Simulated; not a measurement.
# Cohesive energy of fluorite PbF₂ (high-temperature phase) at several levels of theory

No measured value is used here.

```json
[
 {"level (code)": "LDA", "value (eV/atom)": "4.90", "cell (Å³/atom)": "16.36"},
 {"level (code)": "PBE", "value (eV/atom)": "___", "cell (Å³/atom)": "18.01"},
 {"level (code)": "PBEsol", "value (eV/atom)": "4.36", "cell (Å³/atom)": "17.10"},
 {"level (code)": "r²SCAN", "value (eV/atom)": "4.08", "cell (Å³/atom)": "17.30"},
 {"level (code)": "HSE06", "value (eV/atom)": "3.85", "cell (Å³/atom)": "17.58"}
]
```

### Question
Fill in the missing entries.

### Answer

- PBE, value (eV/atom): 4.12

Density-functional levels without +SOC have no spin–orbit coupling, which shifts binding energies of heavy elements. Each level is taken at its own relaxed cell. Cutoffs and k meshes differ between the levels. The program's density-functional and Hartree–Fock values are scalar-relativistic unless marked +SOC, with PAW data made under PBE.
